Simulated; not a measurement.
Li on the (111) surface of silicon (2x1 π-bonded chains, buckling started the other way; a constructed slab, bottom: 2 H on 2 bottom sites), one in a cell of 52 Å², started at the site 'bridge Si-Si (span 5.9 Å)'

Method: PBE (plane waves to 420 eV, PAW).

Set-up: 37 atoms, 12.2 Å thick at the start with caps and adatoms under the adsorbate (thin: gaps and levels are the slab's own); mesh 3x3x1; 0.01 eV smearing; dipole correction on; 20 atoms held, the rest relaxed; no symmetry held; spin-polarised, ending with about 0.3 μB a cell, a value that depends on the mesh; orders that need a larger cell were not tried, no spin-orbit, no U, no dispersion correction. The slab shows no gap over 0.04 eV on its mesh. At the end it is bonded to 2 Si. In PBE this state lies 0.04 eV over the lowest of the starts that converged ('over Si at depth 1.3 Å #2').

- adsorption energy against an atom of bcc Li = -0.43 eV
- change of the step from the bottom to the top vacuum level, against the clean slab = -0.95 eV
- energy released by relaxation = 0.50 eV
- height of the binding atom over the mean of the host atoms within 0.3 Å of the top one = 0.740 Å
- nearest host atoms of the binding atom = Si at 2.57 Å, Si at 2.57 Å, Si at 2.83 Å
- largest move of a host atom = 0.17 Å
- caution = the clean host was not checked against rearrangement in a larger or rattled cell
- note = in the relaxation the adsorbate left its starting site by 1.5 Å
- cost = around 40 core-minutes (rough)

A negative adsorption energy means that the adsorbate is more stable on the surface than in its reference.
